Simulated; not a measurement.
## SiH2 on the (111) surface of germanium (H on every top atom; a constructed slab, bottom: 1 H on 1 bottom sites), one in a cell of 57 Å², started at the site 'hollow H-H-H over Ge at depth 5.6 Å'

These are PBE (plane waves to 420 eV, PAW) values and carry that method's errors.

Set-up: 43 atoms, 13.8 Å thick at the start with caps and adatoms under the adsorbate (thin: gaps and levels are the slab's own); mesh 3x3x1; 0.01 eV smearing; dipole correction on; 20 atoms held, the rest relaxed; symmetry of the start imposed; no spin, no spin-orbit, no U, no dispersion correction. At the end it is bonded to Ge. In PBE it is, or lies within 0.03 eV of, the lowest of the starts that converged.

- energy of the end state, in which the adsorbate took H from the surface, giving H3Si, against SiH4(g) − H2(g) = -0.13 eV
- gap of the slab on its k-mesh = 0.23 eV
- highest filled level below the top vacuum level = 4.37 eV
- change of the step from the bottom to the top vacuum level, against the clean slab = -0.026 eV
- energy released by relaxation = 2.73 eV
- height of the Si atom over the H atoms left on the surface (not over Ge) = 0.919 Å
- largest move of an atom of the starting surface = 2.00 Å (the H that went over to the adsorbate)
- note = in the relaxation the adsorbate left its starting site by 2.3 Å
- cost = around 70 core-minutes (rough)

A negative adsorption energy means that the adsorbate is more stable on the surface than in its reference.
